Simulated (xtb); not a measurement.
xtb 6.7.1, GFN1-xTB: Cu(OH)(fmdH)(dme) (C[O]1CC[O](C)->[Cu]<-12([OH])[NH]C=[NH]->2), charge 0, multiplicity 2, 25 atoms. The geometry is a generated start, not checked to be a minimum at this level.

```
Quantity                                                                                                        Value
------------------------  -------------------------------------------------------------------------------------------
method                                                                                                       GFN1-xTB
--acc                                                                                                     1 (default)
--etemp (K)                                                                                             300 (default)
detailed input (--input)  none: ANC optimiser, Lindh (1995) Hessian, microcycle=20, maxdispl=1.0, hlow=0.01 (default)
basis functions                                                                                                    78
valence electrons                                                                                                  73
```

```xyz
25

Cu    -0.8335    -0.3965    -0.6217
O      0.2940     0.1437    -1.9697
H     -0.1770     0.2723    -2.7915
C     -3.0967    -0.3242     0.0443
N     -2.1948    -1.1284     0.5360
N     -2.6582     0.3714    -0.9694
H     -4.1209    -0.2568     0.4244
H     -2.4207    -1.6928     1.3407
H     -3.2425     1.0702    -1.3993
C      0.0562     2.4648     0.1486
O      0.1489     1.2200     0.8146
C      1.4670     0.7081     0.8374
C      1.3912    -0.7331     1.3377
O      0.8149    -1.6242     0.4068
C      1.6981    -2.0615    -0.6156
H     -0.9940     2.7445     0.1692
H      0.3892     2.3655    -0.8886
H      0.6567     3.2228     0.6644
H      2.0923     1.3095     1.5145
H      1.8904     0.7348    -0.1737
H      0.7311    -0.7597     2.2091
H      2.3936    -1.0825     1.6186
H      1.8350    -1.2867    -1.3738
H      1.2188    -2.9236    -1.0758
H      2.6610    -2.3575    -0.1872
```

Charge 0 and multiplicity 2 are set for this test and not shown to be the ground state. GFN-xTB has no spin term: --uhf 1 sets the occupations alone.

The structure is relaxed from this start with --opt LEVEL for the levels crude, sloppy, loose, lax, normal, tight, vtight, extreme, once each. Up to the end of the extreme run atoms move by at most 0.42 Å along an axis.

Q: Choose the cheapest level whose final energy lies within 20 meV of that of extreme.

A: sloppy: 10 cycles against 34, ending 7.9 meV above.

| level | cycles | energy above the extreme run (meV) | gradient norm (eV/Å) |
|---|---|---|---|
| crude | 5 | 27 | 0.50 |
| sloppy | 10 | 7.9 | 0.18 |
| loose | 11 | 6.7 | 0.14 |
| lax | 17 | 1.8 | 0.12 |
| normal | 23 | 0.16 | 0.030 |
| tight | 27 | 0.028 | 0.013 |
| vtight | 30 | under 0.01 | 0.0093 |
| extreme | 34 | — | 0.0013 |
